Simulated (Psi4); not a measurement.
Psi4 1.11, unrestricted HF/def2-svp: [CH2]N(C)C(C)=O, charge 0, multiplicity 2, 14 atoms. The geometry is a generated start, not checked to be a minimum at this level.

* **task**: energy
* **method**: scf
* **basis**: def2-svp
* **memory**: 3 GB
* **maxiter**: 100
* **keys of the molecule block**: symmetry c1
* **scf_type**: df (default)
* **diis_max_vecs**: 10 (default)
* **e_convergence**: 1e-06 (default)
* **d_convergence**: 1e-06 (default)
* **basis functions**: 124

```xyz
14

C      1.5792    -1.2060     0.1914
N      0.5637    -0.3164     0.0632
C      0.8499     1.0942     0.1845
C     -0.7211    -0.7722    -0.1674
C     -1.7957     0.2813    -0.2884
O     -0.9557    -1.9681    -0.2561
H      1.3358    -2.2461     0.1748
H      2.5659    -0.8529     0.3959
H      0.3540     1.5170     1.0608
H      0.5188     1.6395    -0.7005
H      1.9232     1.2341     0.2941
H     -1.9252     0.8137     0.6541
H     -2.7270    -0.2224    -0.5370
H     -1.5658     1.0042    -1.0693
```

Charge 0 and multiplicity 2 are set for this test and not shown to be the ground state.

With the defaults (damping_percentage = 0, guess = auto, which took SAD, soscf = false, diis = true, scf_initial_accelerator = adiis, level_shift = 0, level_shift_cutoff = 0.01, diis_start = 1) it converges in 13 SCF iterations. One run each on 2 threads, with these changes:
- damping_percentage = 20
- damping_percentage = 60
- diis_start = 4
- damping_percentage = 60, diis = false, scf_initial_accelerator = none
- level_shift = 0.5, level_shift_cutoff = 0.001
- guess = modhuckel
- level_shift = 0.1, level_shift_cutoff = 0.001
- soscf = true
- guess = sapgau

**Question.** Which runs fail or end elsewhere than the default run?

**Answer.** No convergence: damping_percentage = 20; damping_percentage = 60 (the run ends without SCF convergence in 100 iterations). The rest reach the solution of the defaults.

| setting | SCF iterations | JK calls | end |
|---|---|---|---|
| soscf = true | 7 | 28 | same solution |
| the defaults | 13 | 14 | same solution |
| level_shift = 0.1, level_shift_cutoff = 0.001 | 13 | 14 | same solution |
| guess = modhuckel | 14 | 37 | same solution |
| diis_start = 4 | 14 | 15 | same solution |
| level_shift = 0.5, level_shift_cutoff = 0.001 | 14 | 15 | same solution |
| guess = sapgau | 15 | 15 | same solution |
| damping_percentage = 60, diis = false, scf_initial_accelerator = none | 66 | 67 | same solution |
| damping_percentage = 20 | 100 | 101 | no convergence |
| damping_percentage = 60 | 100 | 101 | no convergence |

An SOSCF iteration holds several JK calls; a Hückel guess adds calls on atoms.
